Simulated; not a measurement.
F on the 1x1 (10-10) surface of wurtzite ZnO (cut with top plane O + Zn), one in a 2x1 cell, energies for each (34.7 Å²). Energies are against ½ F2(g), without zero-point or thermal terms; each row is named by its start (#2, #3: further inequivalent places of a kind).

Method: PBE (plane waves to 420 eV, PAW).

Model: 33-atom slab, 9.4 Å thick at the start under the adsorbate (thin: gaps and levels are the slab's own), 3x4x1 mesh, Fermi-Dirac 0.01 eV, dipole correction, 16 atoms held, the rest relaxed; each run with such symmetry as its start has; spin-polarised, no spin-orbit, no U, no dispersion correction.

A negative adsorption energy means that the adsorbate is more stable on the surface than in its reference. Heights count from the host atoms within 0.3 Å of the top one. Moments of ungapped slabs depend on the mesh.

```json
[
 {"starting site": "top O", "E_ads (eV)": "-1.38", "height (Å)": "1.45", "nearest host atom (Å)": "Zn 1.82", "bonded to": "Zn", "change of the vacuum step (eV)": "1.98", "lateral drift (Å)": "2.0", "moment (μB)": "0.8"},
 {"starting site": "top Zn", "E_ads (eV)": "-1.38", "height (Å)": "1.45", "nearest host atom (Å)": "Zn 1.82", "bonded to": "Zn", "change of the vacuum step (eV)": "1.98", "lateral drift (Å)": "1.5", "moment (μB)": "0.8"},
 {"starting site": "top Zn #2", "E_ads (eV)": "-1.54", "height (Å)": "1.44", "nearest host atom (Å)": "Zn 2.02", "bonded to": "2 Zn", "change of the vacuum step (eV)": "1.52", "lateral drift (Å)": "2.4", "moment (μB)": "0.5"},
 {"starting site": "over O at depth 0.9 Å", "E_ads (eV)": "-1.54", "height (Å)": "1.44", "nearest host atom (Å)": "Zn 2.02", "bonded to": "2 Zn", "change of the vacuum step (eV)": "1.52", "lateral drift (Å)": "0.4", "moment (μB)": "0.5"},
 {"starting site": "hollow O-O-Zn-Zn-Zn", "E_ads (eV)": "-1.54", "height (Å)": "1.44", "nearest host atom (Å)": "Zn 2.02", "bonded to": "2 Zn", "change of the vacuum step (eV)": "1.51", "lateral drift (Å)": "1.1", "moment (μB)": "0.6"},
 {"starting site": "hollow beside O", "E_ads (eV)": "-1.54", "height (Å)": "1.44", "nearest host atom (Å)": "Zn 2.02", "bonded to": "2 Zn", "change of the vacuum step (eV)": "1.51", "lateral drift (Å)": "1.9", "moment (μB)": "0.5"},
 {"starting site": "bridge Zn-Zn (span 3.3 Å)", "E_ads (eV)": "-1.54", "height (Å)": "1.44", "nearest host atom (Å)": "Zn 2.02", "bonded to": "2 Zn", "change of the vacuum step (eV)": "1.52", "lateral drift (Å)": "0.4", "moment (μB)": "0.5"},
 {"starting site": "bridge Zn-Zn (span 3.3 Å) #2", "E_ads (eV)": "-1.38", "height (Å)": "1.46", "nearest host atom (Å)": "Zn 1.82", "bonded to": "Zn", "change of the vacuum step (eV)": "1.98", "lateral drift (Å)": "0.8", "moment (μB)": "0.8"}
]
```
